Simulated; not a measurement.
KNbO$_{3}$ (Amm2), PBE with spin-orbit coupling, rigid bands. Condition of this run: functional PBE, cell relaxed with it. Band gap 2.24 eV, N_c = 1.35e19 cm⁻³ and N_v = 2.32e20 cm⁻³ at 300 K, conductivity masses along z (a = (3.98, 0.00, 0.00) Å; b = (0.00, 2.90, 2.92) Å; c = (0.00, -2.90, 2.92) Å) of 0.802 mₑ (electrons) and 2.48 mₑ (holes). Take k_BT = 0.02585 eV.

Problem. Find the intrinsic carrier density and the intrinsic Fermi level.

Solution. n_i = √(N_c N_v) exp(−E_g/2k_BT) = 5.60e19 × exp(−43.32) = 8.6e0 cm⁻³. The level lies (k_BT/2) ln(N_v/N_c) = 37 meV from mid-gap (positive towards the conduction band). Each 0.1 eV added to the gap lowers n_i by a factor of 6.9.

Problem. What built-in voltage has an abrupt junction with N_A = 1e16 and N_D = 1e18 cm⁻³, all dopants ionised?

Solution. V_bi = E_g/e − (k_BT/e) ln(N_c N_v/(N_A N_D)) = 2.24 − 0.02585 × 12.65 = 1.91 V, for the computed gap.

Problem. What thermal injection velocity √(2k_BT/πm) limits a ballistic channel along the direction named?

Solution. 6.01e6 cm/s for electrons and 3.42e6 cm/s for holes, a ratio of √(m_h/m_e) = 1.76, for dilute carriers.

Rigid bands with the computed gap; masses take one relaxation time for all states.

Formula and space group known from diffraction (Crystallography Open Database), not checked to be the room-temperature form: KNbO3 (Amm2).
